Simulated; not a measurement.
A computed series for V3Ge: response to strain

The parent structure is V$_{3}$Ge in the A15 (Cr3Si type) structure (space group Pm-3n, No. 223; weakly magnetic (sensitive to the mesh)).

```
V3Ge
1.0
    4.73802     0.00000     0.00000
    0.00000     4.73802     0.00000
    0.00000     0.00000     4.73802
V Ge
6 2
Cartesian
  2.36901   1.18451   0.00000
  2.36901   3.55352   0.00000
  1.18451   0.00000   2.36901
  3.55352   0.00000   2.36901
  0.00000   2.36901   1.18451
  0.00000   2.36901   3.55352
  2.36901   2.36901   2.36901
  0.00000   0.00000   0.00000
```

Cartesian axes are those of the cell as printed.

Strains are applied to the cell and any free atomic positions relax.

Level of theory: DFT with r2SCAN, PAW potentials and a 500 eV plane-wave cutoff, spin-orbit coupling left out, earlier PAW set.

Candidates:
(a) tensor shear ε_xz = −0.52 %
(b) tensor shear ε_yz = +1.52 %
(c) isotropic strain +1.74 %

Notes on the quantities. energy relative to the base: free energy F.

Order them by energy relative to the base, lowest first.

(a) tensor shear ε_xz = −0.52 % (+0.3 meV/atom), (b) tensor shear ε_yz = +1.52 % (+2.2 meV/atom), (c) isotropic strain +1.74 % (+21 meV/atom)

The magnetic state is the one reached from the starting moments; the real material's order can differ, and small cells can't hold many antiferromagnetic ones. Without a gap, meshes like the base's 10×10×10 leave anisotropic stresses uncertain by several tenths of a GPa, and small strain energies with them. Stability against distortions was not tested.
